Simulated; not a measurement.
# What x(Te) = 0.25, 8 atoms, P-43m does to BeSe

Start from BeSe in the zinc blende structure (space group F-43m, No. 216; a = 5.1618 Å).

The other end (x = 1) is BeTe in the zinc blende structure (space group F-43m, No. 216): 22.63 Å³/atom, gap 2.37 eV.

Perturbation: a fraction x = 0.25 of the Se sites is given to Te, ordered in a cell of 8 atoms (starting symmetry P-43m) and fully relaxed.

Level of theory: r2SCAN (PAW, no spin-orbit coupling). Settings: 6×6×6 k-points, 0.05 eV Fermi–Dirac smearing, for the changed cell.

```json
[
 {"quantity": "volume per atom", "base": "17.19 Å³", "changed": "18.52 Å³", "shift": "+1.33 Å³"},
 {"quantity": "density", "base": "4.25 g/cm³", "changed": "4.49 g/cm³", "shift": "+0.24 g/cm³"},
 {"quantity": "shortest interatomic distance", "base": "2.235 Å", "changed": "2.263 Å", "shift": "+0.028 Å"},
 {"quantity": "band gap", "base": "3.12 eV", "changed": "2.50 eV", "shift": "-0.629 eV"},
 {"quantity": "gap character (in this cell's own zone, which can be folded)", "base": "–", "changed": "direct at Γ", "shift": "–"},
 {"quantity": "electron mass", "base": "0.84 mₑ along k, 0.27 mₑ across (at X)", "changed": "0.32 mₑ (at Γ)", "shift": "–"},
 {"quantity": "mixing energy", "base": "–", "changed": "+34 meV/atom", "shift": "–"},
 {"quantity": "deviation of the volume from the linear (Vegard-type) interpolation", "base": "–", "changed": "-0.2 %", "shift": "–"},
 {"quantity": "bowing parameter b of this ordering, from Eg = [1−x] Eg[0] + x Eg[1] − b x [1−x]", "base": "–", "changed": "2.4 eV", "shift": "–"},
 {"quantity": "mean first-shell distances", "base": "–", "changed": "Se–Be 2.263 Å (end compound 2.235 Å), Te–Be 2.382 Å (end compound 2.449 Å)", "shift": "–"}
]
```

Final structure:

```
CELL_PARAMETERS angstrom
      5.29132     0.00000     0.00000
      0.00000     5.29132     0.00000
      0.00000     0.00000     5.29132
ATOMIC_POSITIONS crystal
  Te 0.00000 0.00000 0.00000
  Se 0.50000 0.00000 0.50000
  Se 0.00000 0.50000 0.50000
  Se 0.50000 0.50000 0.00000
  Be 0.25986 0.25986 0.25986
  Be 0.74014 0.25986 0.74014
  Be 0.25986 0.74014 0.74014
  Be 0.74014 0.74014 0.25986
```

These are small ordered cells, not random alloys; other orderings at the same x differ. Spin-orbit coupling, missing from the scalar runs, can matter with Te. Effective masses come from finite differences of ±0.01 Å⁻¹. Along k means along the line from Γ to the band edge. Stability against distortions was not tested. Labels are those of the standard path for the cell's own space group.
